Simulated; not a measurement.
Base system: WC (space group P-6m2, No. 187; a = 2.8987 Å, c = 2.8280 Å).

Structures relaxed with PBEsol (plane waves to 420 eV, PAW, no spin-orbit coupling), earlier PAW set.

Base:

Simulated powder pattern, Cu Kα1, λ = 1.54056 Å (kinematic, ideal powder, no thermal factors, no anomalous dispersion; the 14 strongest lines at most, above 2 %, up to 2θ = 90°):

```json
[
 {"2θ (°)": "31.61", "I/Imax (%)": "43", "hkl": "(001)"},
 {"2θ (°)": "35.74", "I/Imax (%)": "100", "hkl": "(100)"},
 {"2θ (°)": "48.45", "I/Imax (%)": "96", "hkl": "(101)"},
 {"2θ (°)": "64.21", "I/Imax (%)": "22", "hkl": "(110)"},
 {"2θ (°)": "66.01", "I/Imax (%)": "6.7", "hkl": "(002)"},
 {"2θ (°)": "73.34", "I/Imax (%)": "25", "hkl": "(111)"},
 {"2θ (°)": "75.71", "I/Imax (%)": "12", "hkl": "(200)"},
 {"2θ (°)": "77.40", "I/Imax (%)": "23", "hkl": "(102)"},
 {"2θ (°)": "84.35", "I/Imax (%)": "20", "hkl": "(201)"}
]
```

One thing is altered: Pb takes the place of C on all its sites, then cell and atoms are relaxed.

### Question
Predict the new powder pattern.

### Answer

Simulated powder pattern, Cu Kα1, λ = 1.54056 Å (kinematic, ideal powder, no thermal factors, no anomalous dispersion; the 14 strongest lines at most, above 2 %, up to 2θ = 90°):

```
2θ (°)  I/Imax (%)    hkl
------  ----------  -----
32.51           26  (100)
38.41          100  (101)
40.44           19  (002)
52.81           14  (102)
58.00           21  (110)
68.09          3.3  (200)
71.73           17  (201)
72.19           17  (103)
73.08           21  (112)
82.28          4.0  (202)
87.45          2.3  (004)
```

The indices refer to each structure's own conventional cell; one index is shown for lines that coincide.

Stability against distortions was not tested. As relaxed here, PbW is a hypothetical phase, not in the database extracts checked. All final runs are without spin polarisation. PbW changed shape or symmetry markedly on relaxing and may have left the parent's structure type. PbW has a high density of states at the Fermi level and may be magnetic at this level.

The program is a code for electronic structure.
